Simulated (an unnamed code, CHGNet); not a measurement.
For Zr2Si (I4/mcm, No. 140, 6 atoms in the cell; start mp-1278), the machine-learned potential CHGNet-r²SCAN (trained on r²SCAN data) gives:

| Quantity | Result |
|---|---|
| equilibrium lattice constant a | 6.415 Å |
| lattice parameter c | 5.735 Å |

Question: What does r²SCAN-D4 (unnamed code, plane waves, PAW) give for the same quantities?

Answer: 
- lattice constant a: 6.617 Å (goes up by 3.1 %)
- lattice parameter c: 5.288 Å (shrinks by 7.8 %)

Changes are worked out from the printed values.

Unless a cell is named, each level is at its own relaxed cell (CHGNet-r²SCAN 19.66, r²SCAN-D4 19.30 Å³/atom).

Caveats: the relaxation could not lower the start's symmetry, so the cell can be a saddle point above a distorted one (CHGNet-r²SCAN, r²SCAN-D4). The unnamed code's density-functional and Hartree–Fock values are scalar-relativistic unless marked +SOC, with PAW data made under PBE.

A start named mp-… is a Materials Project structure, which need not be a measured phase.
